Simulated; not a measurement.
The parent structure is La$_{2}$O$_{3}$ (space group P-3m1, No. 164; a = 3.906 Å, c = 6.040 Å).

The change: Te takes the place of O on all its sites; the structure is relaxed again.

Levels (PAW): PBEsol (420 eV, without spin-orbit coupling); r2SCAN (500 eV, no SOC); HSE06 (420 eV, scalar-relativistic without spin-orbit coupling).

At the geometry relaxed with PBEsol, these levels gave the following band gaps, in shuffled order: (a) 0.99 eV, (b) 1.52 eV, (c) 1.33 eV.

Q: Match each gap to its level.

A: (a) PBEsol; (b) HSE06; (c) r2SCAN.

Single points use the geometry relaxed with PBEsol. With Te present, leaving out spin-orbit coupling can change the band edges. No phonon test of stability was made. As relaxed here, La2Te3 is a hypothetical phase, not in the database extracts checked.
